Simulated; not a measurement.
Data:

```yaml
crystal:
  lattice:
    - [2.54920, 0.00000, 0.00000]
    - [0.00000, 3.60512, 0.00000]
    - [0.00000, 0.00000, 20.09840]
  atoms:
    - { symbol: N, position: [0.75000, 0.47838, 0.37311] }
    - { symbol: B, position: [0.25000, 0.29433, 0.38387] }
    - { symbol: N, position: [0.25000, 0.98776, 0.43524] }
    - { symbol: B, position: [0.75000, 0.74426, 0.43413] }
    - { symbol: N, position: [0.75000, 0.49492, 0.50000] }
    - { symbol: B, position: [0.25000, 0.24562, 0.50000] }
    - { symbol: N, position: [0.25000, 0.98776, 0.56476] }
    - { symbol: B, position: [0.75000, 0.74426, 0.56587] }
    - { symbol: N, position: [0.75000, 0.47838, 0.62689] }
    - { symbol: B, position: [0.25000, 0.29433, 0.61613] }
```

No spin polarisation.

Method: PBEsol, PAW, cutoff 420 eV, spin-orbit coupling left out, earlier PAW set. k-mesh 13×9×1 (Γ-centred); smearing 0.05 eV (Fermi–Dirac). The cell is a slab with vacuum along z.

**Question.** Estimate the layer's space group (with vacuum).

**Answer.** Pmm2 (No. 25).

**Question.** What is the computed gap character?

**Answer.** Indirect, U → X, where U is the in-plane zone corner (0.5, −0.5, 0) and X is (0.5, 0, 0) in the cell above.

Stability against distortions was not tested. The cell was made from BN in the zinc blende structure (space group F-43m, No. 216) by this change: a free-standing slab of 5 layers (10 atoms, 2 a layer) is cut normal to [110], with 15 Å of vacuum and the in-plane cell held at bulk.
